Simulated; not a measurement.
Start of a relaxation of zinc blende ZnSe, (110) cell, strained to ZnS (held in plane at the lattice of ZnS):

```
CELL_PARAMETERS angstrom
      3.84930     0.00000     0.00000
      0.00000     5.44334     0.00000
      0.00000     0.00000     4.19750
ATOMIC_POSITIONS crystal
  Zn 0.00000 0.00000 0.00000
  Se 0.50000 0.25000 0.00000
  Zn 0.50000 0.50000 0.50000
  Se 0.00000 0.75000 0.50000
```

Level of theory: PBE (plane waves to 420 eV, PAW). Spin–orbit coupling is left out. Its k-point mesh 8×6×7, Fermi–Dirac width 0.01 eV.

Held fixed: cell quantities a, b, angles; free forces relaxed under 0.01 eV/Å.

Question: What does it relax into, and how much energy is released?

Answer: The energy falls by 0.058 eV, and the end has space group Imm2, which the start had and the run cannot lower.

```
CELL_PARAMETERS angstrom
      3.84930     0.00000     0.00000
      0.00000     5.44334     0.00000
      0.00000     0.00000     4.22644
ATOMIC_POSITIONS crystal
  Zn 0.00000 0.99070 0.00000
  Se 0.50000 0.25930 0.00000
  Zn 0.50000 0.49070 0.50000
  Se 0.00000 0.75930 0.50000
```
